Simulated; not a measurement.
System: fluorite HgF2. Method: r²SCANh (plane waves, PAW).

Numerical settings: plane-wave cutoff 520 eV, 8×8×8 k mesh, Fermi–Dirac smearing 0.01 eV, scalar-relativistic PAW data made under PBE.

Cell (measured lattice):

```
CELL_PARAMETERS angstrom
      0.00000     2.77000     2.77000
      2.77000     0.00000     2.77000
      2.77000     2.77000     0.00000
ATOMIC_POSITIONS crystal
  Hg 0.00000 0.00000 0.00000
  F  0.25000 0.25000 0.25000
  F  0.75000 0.75000 0.75000
```

Task: Predict the band gap.

Result: 
* **band gap**: 2.49 eV (on the SCF k mesh)

Note: cell and atoms aren't relaxed at this level (pressure -0.6 GPa).

Spin–orbit coupling is not included.

The result took about 4 core-minutes (a rough figure).
